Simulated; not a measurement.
## PtS2: pressure series

Start from PtS2 in the CdI2 type structure (space group P-3m1, No. 164; a = 3.560 Å, c = 4.384 Å; layered). This is the cell relaxed at the level below, which overbinds the layers: c and c/a come out far smaller than in the real crystal.

Cell and atoms are relaxed at each pressure.

Level of theory: PBEsol-D3(BJ) (PAW; 420 eV plane waves; no SOC).

Candidates:
(a) pressure 10 GPa
(b) pressure 0.7 GPa
(c) pressure 1.5 GPa

Base values:

```
Item       Value
---------  -----
c/a ratio  1.232
```

Order them by c/a ratio, lowest first.

(a) pressure 10 GPa (1.176), (c) pressure 1.5 GPa (1.218), (b) pressure 0.7 GPa (1.225)

Load acts through the strain it causes; cell and atoms are relaxed under it. Whether these cells are dynamically stable was not tested. Competing high-pressure phases were not computed. All final runs are without spin polarisation.
